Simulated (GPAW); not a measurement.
Worked example: self-consistent single point of K2S (Fm-3m, 3 atoms in the cell) in GPAW.

Computed with PBEsol, GPAW PAW datasets PBEsol (made by gpaw-setup) (plane waves; GPAW 25.7.0).

```yaml
crystal:
  lattice:
    - [0.00000, 3.79850, 3.79850]
    - [3.79850, 0.00000, 3.79850]
    - [3.79850, 3.79850, 0.00000]
  atoms:
    - { symbol: K, position: [0.75000, 0.75000, 0.75000] }
    - { symbol: K, position: [0.25000, 0.25000, 0.25000] }
    - { symbol: S, position: [0.00000, 0.00000, 0.00000] }
```

Reference input (self-consistent single point, DFT PBE, plane waves, GPAW PAW datasets PBE (gpaw-data 1.0.1)): mode = pw; ecut = 600 eV; xc = PBE; kpts = 5 5 5; mesh shift (steps) = 0 0 0; occupations.name = fermi-dirac; occupations.width = 0.01 eV; nbands = -8; convergence.density = 1e-05 e/electron; convergence.energy = 1e-05 eV/electron; convergence.bands = -6; symmetry.symmorphic = false. This run's input differs from it in these lines:

```diff
@@ -14,3 +14,3 @@
 calc = GPAW(mode={'name': 'pw', 'ecut': 600},
-            xc='PBE',
+            xc='PBEsol',
             kpts=(5, 5, 5),
```

Its files differ too (potentials: GPAW PAW datasets PBEsol (made by gpaw-setup)).

The program printed (abridged):

```
     iter     time        total  log10-change:
                         energy   eigst   dens
iter:   1 --:--:--   -11.418122   +0.32
iter:   2 --:--:--   -11.142550   +0.09  -1.09
iter:   3 --:--:--   -10.210801   -0.50  -1.14
iter:   4 --:--:--   -10.242526   -1.06  -1.38
iter:   5 --:--:--   -10.168197   -1.26  -1.39
   [... 4 lines left out ...]
iter:  10 --:--:--   -10.160552   -3.99  -2.88
iter:  11 --:--:--   -10.160560   -3.79  -3.00
iter:  12 --:--:--   -10.160270   -4.61  -3.04
iter:  13 --:--:--   -10.160271   -5.56  -4.01
iter:  14 --:--:--   -10.160271c  -5.99  -4.00
iter:  15 --:--:--   -10.160271c  -6.47  -4.04
iter:  16 --:--:--   -10.160271c  -6.93  -4.05
iter:  17 --:--:--   -10.160272c  -7.36  -4.06
iter:  18 --:--:--   -10.160274c  -6.97  -4.08
iter:  19 --:--:--   -10.160274c  -7.43c -4.22
iter:  20 --:--:--   -10.160274c  -7.47c -4.11
iter:  21 --:--:--   -10.160275c  -6.89  -4.29
iter:  22 --:--:--   -10.160275c  -7.16  -4.40
iter:  23 --:--:--   -10.160275c  -8.13c -5.24c
Converged after 23 iterations.

Dipole moment: (0.000000, -0.000000, -0.000000) |e|*Ang

Energy contributions relative to reference atoms: (reference = -43561.050448)

Kinetic:         -2.642008
Potential:       +4.160523
External:        +0.000000
XC:             -10.386702
Entropy (-ST):   -0.000000
Local:           -1.292087
SIC:             +0.000000
--------------------------
Free energy:    -10.160275
Extrapolated:   -10.160275

Showing only first 2 kpts
 Kpt  Band  Eigenvalues  Occupancy
  0    10      0.79012    2.00000
  0    11      0.79012    2.00000
  0    12      3.02486    0.00000
  0    13      6.31359    0.00000

  1    10      0.83789    2.00000
  1    11      0.83789    2.00000
  1    12      3.94774    0.00000
  1    13      5.91835    0.00000

Fermi level: 1.15426

Gap: 2.107 eV
Transition (v -> c):
   [... lines left out ...]
Direct gap: 2.235 eV
Transition at: (s=0, k=0, n=11, [0.00, 0.00, 0.00])
Energy (eV): -10.160275

Forces in eV/Ang:
  0 K     0.00000    0.00000   -0.00000
  1 K     0.00000   -0.00000    0.00000
  2 S     0.00000    0.00000   -0.00000

Stress tensor:
     0.010559     0.000000    -0.000000
     0.000000     0.010559    -0.000000
    -0.000000    -0.000000     0.010559
Stress (GPa, Voigt): [ 1.6918  1.6918  1.6918 -0.     -0.      0.    ]
```

The run converged in 23 iterations. GPAW prints stress with tension positive. Against the reference run the pressure goes from -0.90 to -1.69 GPa and the gap on the mesh goes from 2.194 to 2.107 eV.

The starting cell comes from a database of computed structures (which also holds hypothetical and non-ambient phases and stackings), without a prior relaxation at this level. Its lattice was rescaled by a random factor within 2.5 % of one.
